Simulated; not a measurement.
Input:

End structure of the (10-10) surface of 4H silicon carbide in its 1x1 cell (cut with top plane C + Si, bottom plane C + Si), relaxed from an ideal cut (the real face may reconstruct), outermost plane spacing 0.89 Å in the ideal cut:

```xyz
40
Lattice="3.0941 0.0000 0.0000 0.0000 10.1293 0.0000 0.0000 0.0000 29.0000" Properties=species:S:1:pos:R:3 pbc="T T T"
C      0.0000     9.4341     8.3718
Si     0.0000     7.7058     8.4338
C      1.5470     1.9277     9.1982
C      1.5470     6.8350     8.9965
Si     1.5470     4.9824     9.2851
Si     1.5470    10.2067     9.0173
C      0.0000     4.3976    10.0685
Si     0.0000     2.4839     9.9924
C      1.5470     9.5215    10.9016
Si     1.5470     7.6403    10.9115
C      0.0000     1.9081    11.8438
C      0.0000     6.9652    11.7778
Si     0.0000     5.0722    11.8637
Si     0.0000    10.1428    11.7941
C      1.5470     4.4384    12.7268
Si     1.5470     2.5214    12.7186
C      0.0000     9.5101    13.5977
Si     0.0000     7.6149    13.5931
C      1.5470     1.9052    14.5276
C      1.5470     6.9698    14.4723
Si     1.5470     5.0724    14.5169
Si     1.5470    10.1370    14.4831
C      0.0000     4.4455    15.4021
Si     0.0000     2.5502    15.4069
C      1.5470     9.5030    16.2731
Si     1.5470     7.5861    16.2813
C      0.0000     1.9006    17.2222
C      0.0000     6.9727    17.1562
Si     0.0000     5.0781    17.2058
Si     0.0000    10.1368    17.1363
C      1.5470     4.4568    18.0984
Si     1.5470     2.5756    18.0886
C      0.0000     9.4622    18.9314
Si     0.0000     7.5485    19.0076
C      1.5470     1.7703    20.0037
C      1.5470     6.9923    19.8019
Si     1.5470     5.1420    19.9827
Si     1.5470    10.0469    19.7149
C      0.0000     4.3694    20.6283
Si     0.0000     2.6411    20.5665
```

Set-up: 40 atoms, C20Si20, 12.5 Å thick at the start; mesh 8x3x1; 0.025 eV smearing; dipole correction on; single point; on the structure that PBE left under its start's symmetry; no spin, no spin-orbit, no U.

Task: Estimate the surface energy (mean of both faces) that r2SCAN, at the PBE geometry returns for this input.

Result: 3.15 J/m²

Task: What is the computed electron affinity (the ionisation potential less the bulk band gap) (r2SCAN, at the PBE geometry)?

Result: 3.30 eV

Task: Give the highest filled level below the top vacuum level at the level r2SCAN, at the PBE geometry.

Result: 5.20 eV

Task: Give the gap of the slab on its k-mesh at the level r2SCAN, at the PBE geometry.

Result: 0.83 eV
